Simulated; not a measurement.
## SiH3 on the 1x1 (100) surface of rock-salt TiC (cut with top plane C + Ti), one in a 2x2 cell, started at the site 'top C'

Host crystal: rock-salt TiC, a metal or without a clear band gap (PBE).

Level of theory: r2SCAN, at the PBE geometry and the start's symmetry (plane waves to 500 eV, PAW).

Slab: 36 atoms, 6.6 Å thick at the start under the adsorbate (thin: gaps and levels are the slab's own); k 5x5x1, smearing 0.1 eV, dipole-corrected; single point; on the structure that PBE left under its start's symmetry; spin-polarised, no spin-orbit, no U, no dispersion correction. The starting moment vanished. The program's check for a lower electronic state was not made. At the end it is bonded to C + 2 Ti. In PBE it is, or lies within 0.03 eV of, the lowest of the starts that converged; the order may differ at this level.

- adsorption energy against SiH4(g) − ½ H2(g) at the same level: -1.32 eV
- work function of the top face: 3.93 eV
- change of the work function: -0.58 eV
- change of the step from the bottom to the top vacuum level, against the clean slab: -0.58 eV
- height of the binding atom over the mean of the host atoms within 0.3 Å of the top one: 1.902 Å
- magnetic moment of the cell: 0.00 μB
- nearest host atoms of the binding atom: C at 1.84 Å, Ti at 2.72 Å, Ti at 2.72 Å
- note: in the relaxation the adsorbate left its starting site by 0.5 Å
- cost: about 40 core-minutes (a rough figure)

A negative adsorption energy means that the adsorbate is more stable on the surface than in its reference.
